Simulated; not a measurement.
A 64-atom cell of Al on the In site in zinc-blende InP, charge 0, off equilibrium (a step of a relaxation). Method: PBE, PAW (plane waves to 420 eV). 2×2×2 shifted k-points, no spin polarisation. The relaxation began from host sites, with small random moves.

```
64
Lattice="11.920 0.000 0.000 0.000 0.000 -11.920 0.000 11.920 0.000" Properties=species:S:1:pos:R:3 pbc="T T T"
Al     0.038     0.047     0.000
In     0.000     2.982    -2.971
In     2.971     2.979     0.001
In     2.987    -0.006    -2.981
P      1.495     4.470    -1.497
P      1.495     1.490    -4.478
P      4.466     1.485    -1.484
P      4.463     4.476    -4.471
In    -0.006     5.961     0.007
In     0.000     8.931    -2.980
In     2.978     8.932    -0.004
In     2.975     5.967    -2.977
P      1.509    10.440    -1.434
P      1.483     7.452    -4.465
P      4.471     7.458    -1.486
P      4.473    10.425    -4.463
In    -0.001    -0.008    -5.955
In     0.001     2.988    -8.943
In     2.981     2.986    -5.953
In     2.975     0.002    -8.947
P      1.482     4.467    -7.446
P      1.494     1.550   -10.435
P      4.474     1.498    -7.453
P      4.475     4.467   -10.423
In     0.008     5.965    -5.960
In    -0.009     8.937    -8.939
In     2.983     8.944    -5.952
In     2.984     5.963    -8.947
P      1.489    10.429    -7.459
P      1.497     7.455   -10.431
P      4.463     7.447    -7.446
P      4.472    10.421   -10.432
In     5.957     0.000    -0.009
In     5.963     2.985    -2.973
In     8.941     2.987    -0.006
In     8.941    -0.007    -2.986
P      7.456     4.465    -1.485
P      7.442     1.494    -4.470
P     10.431     1.437    -1.518
P     10.425     4.475    -4.464
In     5.954     5.955     0.005
In     5.952     8.944    -2.977
In     8.932     8.936     0.003
In     8.944     5.952    -2.979
P      7.454    10.424    -1.496
P      7.455     7.443    -4.468
P     10.438     7.453    -1.491
P     10.425    10.437    -4.471
In     5.965    -0.001    -5.952
In     5.961     2.985    -8.933
In     8.948     2.982    -5.956
In     8.946    -0.005    -8.936
P      7.444     4.470    -7.443
P      7.444     1.486   -10.435
P     10.429     1.491    -7.459
P     10.436     4.472   -10.437
In     5.952     5.961    -5.956
In     5.965     8.947    -8.942
In     8.948     8.936    -5.957
In     8.937     5.961    -8.932
P      7.451    10.434    -7.442
P      7.447     7.453   -10.438
P     10.431     7.453    -7.442
P     10.444    10.384   -10.394
```

Which atoms (counted from 1) feel the largest forces, and how much energy is released by the end of this relaxation?


| atom | Fx | Fy | Fz | size (eV/Å) |
|---|---|---|---|---|
| P64 | 0.40 | 1.04 | -0.92 | 1.44 |
| P22 | -0.61 | -1.01 | -0.47 | 1.26 |
| P39 | 0.67 | -0.14 | 0.90 | 1.13 |
| P13 | -0.79 | 0.62 | 0.14 | 1.01 |
Relaxation lowers the energy by 0.48 eV.
